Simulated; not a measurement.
Related cells compared by their band gap.

Cell A: BN (zinc blende, F-43m), 2 atoms in the cell, k-point mesh 16×16×16 on the run's own vectors.
```xyz
2
Lattice="0.0000 1.8014 1.8014 1.8014 0.0000 1.8014 1.8014 1.8014 0.0000" Properties=species:S:1:pos:R:3 pbc="T T T"
B      0.0000     0.0000     0.0000
N      0.9007     0.9007     0.9007
```

Cell B: BN (wurtzite, P6₃mc), 4 atoms in the cell, k-point mesh 18×18×8 on the run's own vectors.
```yaml
crystal:
  lattice:
    - [2.53910, 0.00000, 0.00000]
    - [-1.26955, 2.19892, 0.00000]
    - [0.00000, 0.00000, 4.19978]
  atoms:
    - { symbol: B, position: [0.66667, 0.33333, 0.99978] }
    - { symbol: B, position: [0.33333, 0.66667, 0.49978] }
    - { symbol: N, position: [0.66667, 0.33333, 0.62522] }
    - { symbol: N, position: [0.33333, 0.66667, 0.12522] }
```

Cell C: BN (R3m), 2 atoms in the cell; this is a cell from a database of computed structures that this text hasn't matched to a measured one, k-point mesh 16×16×16 on the run's own vectors.
```xyz
2
Lattice="-1.2492 2.1637 0.0000 -2.4985 0.0000 0.0000 -1.2492 0.7212 3.2921" Properties=species:S:1:pos:R:3 pbc="T T T"
B     -1.2492     0.7212     3.2888
N     -3.7477     2.1637     3.2864
```

Cell D: BN (P6₃/mmc), 4 atoms in the cell, k-point mesh 18×18×6 on the run's own vectors.
```xyz
4
Lattice="2.4988 0.0000 0.0000 -1.2494 2.1640 0.0000 0.0000 0.0000 6.6028" Properties=species:S:1:pos:R:3 pbc="T T T"
B      0.0000     1.4427     1.6507
B      1.2494     0.7213     4.9521
N      0.0000     1.4427     4.9521
N      1.2494     0.7213     1.6507
```

All numbers come from an electronic-structure code, plane waves with PAW, the program's default PAW set, cutoff 420 eV. The structures are at rest with r2SCAN+D4; other levels are single points on them. HSE06 runs on coarser k-point meshes, its gaps mended by the r2SCAN difference between the two meshes. Neutral cells; Fermi-Dirac smearing of at most 0.05 eV in the solids, energies taken to zero width. The lattices are those relaxed with r2SCAN+D4, so at other levels the solids can be strained. A dispersion term ran beside these levels; it doesn't touch the electrons. Gaps are highest filled to lowest empty Kohn-Sham level on the run's k-point mesh, states of defects and surfaces included; edges off the mesh make the true gap smaller, and under 0.08 eV counts as none.

What does HSE06 give for the band gap of each cell (eV)?


```
cell  HSE06
----  -----
A      5.80
B      6.52
C      5.45
D      5.56
```

With HSE06 the value is lowest for C and highest for B.
